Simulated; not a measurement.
Level of theory: PBE (plane waves to 420 eV, PAW).

Planar average of the electrostatic potential across the slab, in eV from the Fermi level, for H on the unreconstructed (100) surface of rock-salt YN (top plane N + Y), one in a 2x2 cell, started at the site 'hollow N-N-Y-Y':

| z (Å) | V (eV) |
|---|---|
| 5.30 | 3.17 |
| 5.59 | 3.16 |
| 5.89 | 3.16 |
| 6.18 | 3.15 |
| 6.48 | 3.14 |
| 6.77 | 3.12 |
| 7.07 | 3.07 |
| 7.36 | 2.99 |
| 7.66 | 2.83 |
| 7.95 | 2.52 |
| 8.24 | 1.91 |
| 8.54 | 0.66 |
| 8.83 | -2.42 |
| 9.13 | -8.31 |
| 9.42 | -14.50 |
| 9.72 | -16.26 |
| 10.01 | -12.17 |
| 10.31 | -5.23 |
| 10.60 | -0.84 |
| 10.89 | -0.06 |
| 11.19 | -2.28 |
| 11.48 | -8.26 |
| 11.78 | -14.60 |
| 12.07 | -16.27 |
| 12.37 | -12.14 |
| 12.66 | -5.51 |
| 12.96 | -1.14 |
| 13.25 | 0.06 |
| 13.54 | -1.11 |
| 13.84 | -5.50 |
| 14.13 | -12.17 |
| 14.43 | -16.23 |
| 14.72 | -14.46 |
| 15.02 | -8.10 |
| 15.31 | -2.15 |
| 15.61 | 0.12 |
| 15.90 | -0.54 |
| 16.19 | -4.89 |
| 16.49 | -11.97 |
| 16.78 | -16.13 |
| 17.08 | -14.45 |
| 17.37 | -8.52 |
| 17.67 | -2.76 |
| 17.96 | 0.55 |
| 18.26 | 1.72 |
| 18.55 | 2.39 |
| 18.84 | 3.15 |
| 19.14 | 3.52 |
| 19.43 | 3.70 |
| 19.73 | 3.78 |
| 20.02 | 3.82 |
| 20.32 | 3.84 |
| 20.61 | 3.85 |
| 20.91 | 3.86 |
| 21.20 | 3.86 |
| 21.49 | 3.86 |
| 21.79 | 3.86 |
| 22.08 | 3.86 |
| 22.38 | 3.86 |
| 22.67 | 3.86 |

Model: 33-atom slab, 7.2 Å thick at the start under the adsorbate (thin: gaps and levels are the slab's own), 3x3x1 mesh, Fermi-Dirac 0.01 eV, dipole correction, 16 atoms held, the rest relaxed; held to the start's symmetry, so lower structures may exist; spin-polarised, no spin-orbit, no U, no dispersion correction. The slab shows no gap on its mesh.

Question: The surface cell has an area of 48.14 Å². What dipole along the normal does the step between the two vacuum levels imply?

Answer: the top vacuum level lies 0.70 eV above the bottom one; p = −ε₀ A ΔV/e gives -0.185 e·Å a cell.
